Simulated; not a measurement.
Antifluorite Li2Te, treated with PBE0-D3(BJ) (plane waves, PAW).

Numerical settings: plane-wave cutoff 460 eV, 8×8×8 k mesh, Fermi–Dirac smearing 0.01 eV, scalar-relativistic PAW data made under PBE.

Computed at the level's own relaxed cell.

Q: Predict the smallest direct gap on the k points sampled, band gap, equilibrium lattice constant a, equilibrium volume per atom and bulk modulus B0.

A: 
smallest direct gap on the k points sampled: 5.04 eV
band gap: 3.71 eV (on the SCF k mesh)
equilibrium lattice constant a: 6.307 Å
equilibrium volume per atom: 20.90 Å³/atom
bulk modulus B0: 32.2 GPa

Measured, for comparison: lattice constant a 6.517 Å, equilibrium volume per atom 23.06 Å³/atom (temperature not stated, no zero-point or thermal correction; as tabulated in Syrotyuk et al. (2015), arXiv:1510.06546). Computed (rounded) less measured: lattice constant a -3.2 %, equilibrium volume per atom -9.4 %.

Spin–orbit coupling is not included; with these elements it can move the gap by several tenths of an eV or more.

Static lattice: no zero-point or thermal effects.

The result took around 14 core-minutes (rough).

The program is a quantum-chemistry and plane-wave code.
